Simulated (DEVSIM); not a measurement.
Device: Schottky contact on n-type InP, at 300 K.

```
layer (left to right)  material  thickness (μm)  Nd (cm⁻³)   τn (s)   τp (s)
---------------------  --------  --------------  ---------  -------  -------
1                           InP           0.870     2.4e17  6.3e-10  6.3e-10
```

Left contact: Schottky, work function 4.98 eV, emission velocity 2.4e6 cm/s. Right contact: ohmic. Voltage is applied to the left contact. Recombination: SRH at mid-gap. Mobility is μmin + (μ − μmin)/(1 + (N/Nref)^α).

This is a model device: material constants are rounded textbook-type values typed into the input, and sizes, dopings and lifetimes were drawn at random. Values at 300 K.

```tsv
parameter	InP
gap (eV)	1.344
affinity (eV)	4.38
permittivity	12.5
Nc (cm⁻³)	5.7e17
Nv (cm⁻³)	1.1e19
μn (cm²/Vs)	5200
μp (cm²/Vs)	170
μn,min	400
μp,min	10
Nref,n	3e17
Nref,p	4.9e17
αn	0.47
αp	0.62
```

Model (solved in DEVSIM): 1D drift-diffusion, Boltzmann statistics, complete ionisation; no tunnelling, impact ionisation, image-force lowering or self-heating. Metal contacts follow the ideal Schottky-Mott rule: no Fermi-level pinning, no interface dipoles.

The doping Nd of layer 1 was swept, all else fixed.

| doping Nd of layer 1 (cm^-3) | largest field in the device at zero bias (V/cm) | potential step across the device at zero bias (V) |
|---|---|---|
| 7.2e15 | 31000 | 0.487 |
| 2.4e16 | 58000 | 0.518 |
| 7.2e16 | 100000 | 0.547 |
| 2.4e17 | 190000 | 0.578 |

From the first row to the last the largest field in the device at zero bias goes from 31000 to 190000. From the first row to the last the potential step across the device at zero bias goes from 0.487 to 0.578.
